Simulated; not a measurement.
Cell and atoms of amorphous IGZO (In$_{15}$Ga$_{15}$Zn$_{15}$O$_{60}$):

```xyz
105
Lattice="11.1216 -0.2137 0.0159 -0.2137 11.0860 0.0692 0.0159 0.0692 11.0485" Properties=species:S:1:pos:R:3 pbc="T T T"
In     2.7217     4.6415     7.9016
In     5.4602     1.7202     2.8080
In     8.9253     2.1663     2.1047
In     2.0652     9.7708     9.6243
In    -0.1634    10.9571     1.8512
In     5.8787     7.4848     3.8485
In     0.3773     2.5868     6.8589
In     3.0613     0.9634     0.5984
In     2.1324     0.5099     4.7986
In     8.3827     3.3673     5.5126
In     3.8825     9.7281     6.4607
In     0.3043     2.4600    10.7204
In     3.6408     4.7506     4.6657
In     1.3749     3.0891     3.0057
In     7.2322     8.9554     6.5515
Ga     5.5697     3.4631     7.1934
Ga     9.8545     7.8430     9.9104
Ga     3.9530     7.3374     0.8536
Ga     3.7236     3.9887     1.1526
Ga     0.3110     5.7144     5.0697
Ga     6.3681     0.6575     5.6559
Ga     5.6580     5.7271    10.2760
Ga     5.1360     6.5884     7.2011
Ga     6.7261     4.6577     2.4576
Ga     2.9541     9.3712     2.7848
Ga     8.6685     4.9698    10.8720
Ga     8.9640     2.6734     8.8407
Ga     8.9156     6.5116     4.0718
Ga     9.7267    -0.0117     5.2824
Ga     7.9806    10.2986     2.9915
Zn     1.6552     6.6495    10.6532
Zn     9.8873    10.5800     8.7263
Zn    10.7375     5.1742     8.2947
Zn     7.8571     5.7350     7.9606
Zn     7.9705     7.8062     1.3776
Zn     5.6415    10.1684     1.2250
Zn     3.2433     1.5947     8.2090
Zn     0.6318     8.7794     4.4909
Zn     2.0079     7.3496     7.3397
Zn     5.6640     0.4635     8.9925
Zn     6.2206     2.8685    10.4657
Zn     8.2592     0.1035    10.7296
Zn     6.7715     8.5957     9.7641
Zn    10.9484     7.6334     1.8675
Zn    10.4416     8.2986     7.1167
O      7.9926     3.8235     1.1517
O      3.8791     3.5066     6.4067
O      9.5747     6.8014     8.2785
O      1.7569     0.9528     2.6473
O      6.6343     7.5518     8.1022
O      0.0667    10.4861     5.2565
O     10.4162     1.4339     8.6935
O     10.0200     3.9417     9.9740
O      7.6307     1.7275     9.6631
O      0.6136     4.6956     6.6841
O      7.8156     7.6385     4.9926
O      2.2477     2.9509     0.4895
O     10.6692     6.9768     3.6682
O      5.1006     2.4622     8.7166
O      9.7604     0.8821     0.5333
O      3.9386    10.7050     1.9190
O      9.1467     9.8128     6.9557
O      3.1146     8.6954     8.0890
O      6.6780     8.9581     2.4535
O      6.8009     2.3010     6.3556
O      3.6529     3.3365     2.9655
O      4.5030     5.6110     8.8231
O      8.4232     6.8220    10.8629
O      8.7052     9.3848     9.8954
O      5.7937    10.6251     7.2224
O      2.9190     0.3470     6.7678
O      5.4391     5.4349     3.7542
O      7.2054     0.5792     1.9583
O      7.2369     3.0668     3.5138
O      1.6531     5.0854     3.9368
O     -0.1191     7.2138     0.0971
O      3.0349     5.7018     0.6857
O      7.7401     6.2534     2.6430
O     10.8522     3.0106     1.7732
O      1.0913     9.2313     2.5072
O      3.4271     6.1925     6.3920
O      4.0478     7.8598     2.6413
O      6.3555     5.1277     6.7566
O      2.6957     9.5689     4.6448
O      0.1015     9.2675     8.8675
O      5.2747     8.1616     5.8258
O      2.6139     8.3582     0.0854
O      1.4395     6.0817     8.8251
O      0.5661     7.4429     6.0222
O      9.3288     9.1797     2.0207
O      9.6907     1.7312     5.9233
O      5.6268     7.4444    11.0069
O      1.7542     2.8418     8.5326
O      3.6965     0.2751     9.6786
O      9.6766     0.4351     3.3229
O      8.9406     3.9731     7.5217
O      4.9079     2.1927     0.8066
O      7.5447    10.6337     4.9463
O      5.4881     4.7276     0.9060
O      1.3896     2.4123     5.0443
O      9.5695     4.9247     4.8064
O      7.1474     4.7302     9.6721
O      6.2442    10.3672    10.4456
O      1.1852     0.2850    10.9354
O      4.9492     0.7092     4.5126
```

Level of theory: PBE, scalar-relativistic without spin-orbit coupling (plane waves to 420 eV, PAW).

Preparation: random packing, a CHGNet melt and quench, and a DFT relaxation. O atoms were pushed apart under 1.9 Å during the dynamics, to hinder bonds among them. The hot cell started wider than the set density and was brought back towards it in steps. It is the lowest in DFT energy of 4 quenches. It is a model cell: composition and starting density were chosen by hand, and all elements were melted together. No dispersion term was used. A short ab initio anneal came between quench and relaxation. Its density started from a set value of 5.71 and ended at 5.74 g/cm³. Cooling (nominally 84 K/ps over its main leg) ran many orders faster than in experiment, which tends to leave more defects and strain. One small periodic cell is one sample of the glass; other quenches scatter about these values. Volume and shape were free in the relaxation.

Cut-offs for bonds: In-In 3.12 Å, In-Ga 2.90 Å, In-Zn 2.90 Å, In-O 2.76 Å, Ga-Ga 2.68 Å, Ga-Zn 2.68 Å, Ga-O 2.34 Å, Zn-Zn 2.68 Å, Zn-O 2.38 Å, O-O 1.58 Å. Two cations that share two anions don't count as bonded, nor two that share one unless they lie closer than In-In 3.04 Å, In-Ga 2.82 Å, In-Zn 2.82 Å, Ga-Ga 2.61 Å, Ga-Zn 2.61 Å, Zn-Zn 2.61 Å.

Problem. Give the coordination numbers, mean bond lengths and angles.

Solution. 
| Quantity | Result |
|---|---|
| Mean coordination of In by anions | 5.67 (6 with 5, 8 with 6, 1 with 7) |
| Mean coordination of Ga by anions | 4.47 (8 with 4, 7 with 5) |
| Mean coordination of Zn by anions | 4.20 (12 with 4, 3 with 5) |
| Mean coordination of O | 3.58 (1 with 2, 23 with 3, 36 with 4) |
| Mean In-O bond | 2.228 Å (spread 0.128 Å, 85 counted) |
| Mean Ga-O bond | 1.931 Å (spread 0.079 Å, 67 counted) |
| Mean Zn-O bond | 2.038 Å (spread 0.089 Å, 63 counted) |
| Bond angle at In | mean 104.4°, spread 29.2° |
| Bond angle at Ga | mean 107.7°, spread 21.6° |
| Bond angle at Zn | mean 107.8°, spread 21.2° |
| Bond angle at O | mean 110.5°, spread 16.5° |

Problem. List the pairs of like atoms that count as bonded by the rules above.

Solution. There are none by these rules.
